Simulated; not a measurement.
**How the equilibrium lattice constant a of BN (P6₃/mmc, No. 194, 4 atoms in the cell; start mp-7991) moves with the method**

The cell is layered BN with nitrogen stacked over nitrogen and boron over the ring centres. Ordinary hexagonal BN has the same space group, but stacks boron over nitrogen. No measured value is used here.

```json
[
 {"level (code)": "LDA", "value (Å)": "2.488"},
 {"level (code)": "PBE", "value (Å)": "2.512"},
 {"level (code)": "PBEsol", "value (Å)": "2.504"},
 {"level (code)": "PBE-D3(BJ)", "value (Å)": "2.506"},
 {"level (code)": "PBE-D4", "value (Å)": "2.506"},
 {"level (code)": "r²SCAN", "value (Å)": "2.500"},
 {"level (code)": "r²SCAN-D4", "value (Å)": "2.498"},
 {"level (code)": "r²SCAN+rVV10", "value (Å)": "2.499"},
 {"level (code)": "HSE06", "value (Å)": "2.495"}
]
```

LDA, PBE, PBEsol, PBE-D3(BJ), PBE-D4, r²SCAN, r²SCAN-D4, r²SCAN+rVV10, HSE06: the relaxation could not lower the start's symmetry, so the cell can be a saddle point above a distorted one. K meshes differ between the levels. The program's density-functional and Hartree–Fock values are scalar-relativistic unless marked +SOC, with PAW data made under PBE.

A start named mp-… is a Materials Project structure, which need not be a measured phase.

The program is a first-principles code.
